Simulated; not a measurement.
# Response to strain in MgS

Base system: MgS in the rock salt structure (space group Fm-3m, No. 225; a = 5.230 Å). Axes: x, y, z lie along the cube axes.

Strains are applied to the cell and any free atomic positions relax.

Level of theory: PBE, no SOC.

Notes on the quantities. energy relative to the base: free energy F.

| uniaxial strain ε_zz (%) | energy relative to the base (meV/atom) |
|---|---|
| 0 | 0.0 |
| 0.5 | 0.2 |
| 1 | 0.7 |
| 1.5 | 1.6 |
| 2 | 2.8 |
| 2.5 | ? |
| 3 | 6.2 |

**Question.** Fit ΔE = Aε² + Bε³ (ε in %) to the rows shown and predict the withheld row.

**Answer.** Least squares on the printed values gives A = 0.725 and B = -0.012 meV/atom (largest residual 0.0 meV/atom); this predicts 4.3 meV/atom, and the run gives 4.4 meV/atom, in agreement.

Whether these cells are dynamically stable was not tested.
